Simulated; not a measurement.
S on the 1x1 (100) surface of rock-salt TiC (cut with top plane C + Ti), one in a 2x1 cell, energies for each (18.8 Å²). Energies are against ⅛ S8(g), without zero-point or thermal terms; each row is named by its start.

Calculation: PBE (plane waves to 420 eV, PAW).

Set-up: 17 atoms, 6.6 Å thick at the start under the adsorbate (thin: gaps and levels are the slab's own); mesh 5x10x1; 0.1 eV smearing; dipole correction on; 8 atoms held, the rest relaxed; each run with such symmetry as its start has; spin where the adsorbate may keep a moment, no spin-orbit, no U, no dispersion correction.

A negative adsorption energy means that the adsorbate is more stable on the surface than in its reference. Heights count from the host atoms within 0.3 Å of the top one.

```csv
starting site,E_ads (eV),height (Å),nearest host atom (Å),bonded to,Δ work function (eV),lateral drift (Å),moment (μB)
top C,-0.91,1.71,C 1.74,C + 4 Ti,-0.02,0.0,0.0
top Ti,1.20,2.44,Ti 2.36,Ti,2.10,0.0,0.0
hollow C-C-Ti-Ti,0.18,1.40,C 2.01,2 C + 2 Ti,-0.44,0.0,–
bridge C-Ti (span 2.2 Å),-0.96,1.71,C 1.74,C + 4 Ti,0.01,0.8,–
```
